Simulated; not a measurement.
Band offsets of HgTe less CdTe at a (111) junction, both in the zinc blende type on the lattice of CdTe, plain interfaces, from a 4/5 superlattice relaxed at PBE. Every level ran on that geometry; hybrids on coarser meshes.

Methods: PBE (plane waves to 420 eV, PAW); HSE06 (plane waves to 420 eV, PAW); HSE06 with spin-orbit coupling (plane waves to 420 eV, PAW). Geometries and values that name no level are of the first. Values not marked SOC have no spin–orbit coupling. Its k-point mesh 9×9×1, Fermi–Dirac width 0.01 eV. HSE06 ran on meshes of its own (6×6×2, 6×6×1); its edges and gaps are taken over the mesh and over extra points off it, mostly where PBE has its edges.

```json
[
 {"level": "HSE06", "valence offset (eV)": "+0.49", "conduction offset (eV)": "–", "alignment": "–"},
 {"level": "HSE06+SOC", "valence offset (eV)": "+0.44", "conduction offset (eV)": "–", "alignment": "–"}
]
```

At PBE, HgTe on this lattice has no gap. That isn't in itself an error of PBE: real zinc blende HgTe is a semimetal.
